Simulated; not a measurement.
F on the 1x1 (100) surface of rock-salt MgO (cut with top plane Mg + O), one in a 2x2 cell, energies for each (36.2 Å²). Energies are against ½ F2(g), without zero-point or thermal terms; each row is named by its start.

Calculation: PBE (plane waves to 420 eV, PAW).

Slab: 33 atoms, 6.4 Å thick at the start under the adsorbate (thin: gaps and levels are the slab's own); k 3x3x1, smearing 0.01 eV, dipole-corrected; 16 atoms held, the rest relaxed; each run with such symmetry as its start has; spin-polarised, no spin-orbit, no U, no dispersion correction.

A negative adsorption energy means that the adsorbate is more stable on the surface than in its reference. Heights count from the host atoms within 0.3 Å of the top one. Moments of ungapped slabs depend on the mesh.

| starting site | E_ads (eV) | height (Å) | nearest host atom (Å) | bonded to | change of the vacuum step (eV) | lateral drift (Å) | moment (μB) |
|---|---|---|---|---|---|---|---|
| top O | -0.61 | 1.90 | O 2.04 | none by a bond-length cutoff, though F is bound in energy | 1.68 | 0.0 | 1.0 |
| top Mg | -0.87 | 2.10 | Mg 1.86 | Mg | 2.88 | 0.0 | 1.0 |
| hollow Mg-Mg-O-O | -0.99 | 1.59 | Mg 2.08 | 2 Mg | 1.41 | 0.0 | 1.0 |
| bridge Mg-O (span 2.1 Å) | -1.02 | 1.75 | Mg 1.95 | Mg | 1.58 | 0.0 | 1.0 |
